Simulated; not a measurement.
**CsPbCl3, response to strain**

Base system: CsPbCl3 in the cubic perovskite structure (space group Pm-3m, No. 221; a = 5.736 Å). Axes: x, y, z lie along the cube axes.

Strains are applied to the cell and any free atomic positions relax; under biaxial strain the out-of-plane vector relaxes too.

Level of theory: plane-wave PAW DFT at the PBE level (unnamed code 420 eV), spin-orbit coupling left out.

Notes on the quantities. energy relative to the base: free energy F.

| biaxial strain, plane normal [111], relaxed out of plane (%) | energy relative to the base (meV/atom) |
|---|---|
| -2.5 | 3.5 |
| -2 | 2.2 |
| -1.5 | ? |
| -1 | 0.6 |
| -0.5 | 0.1 |
| 0 | 0.0 |

Q: Fit ΔE = Aε² + Bε³ (ε in %) to the rows shown and predict the withheld row.

A: Least squares on the printed values gives A = 0.549 and B = -0.0037 meV/atom (largest residual 0.0 meV/atom); this predicts 1.2 meV/atom, and the run gives 1.2 meV/atom, in agreement.

No phonon test of stability was made. Many cubic perovskites are stable only at high temperature; tilts and polar distortions were not tested. This is not the structure that CsPbCl3 has at room temperature and ambient pressure.
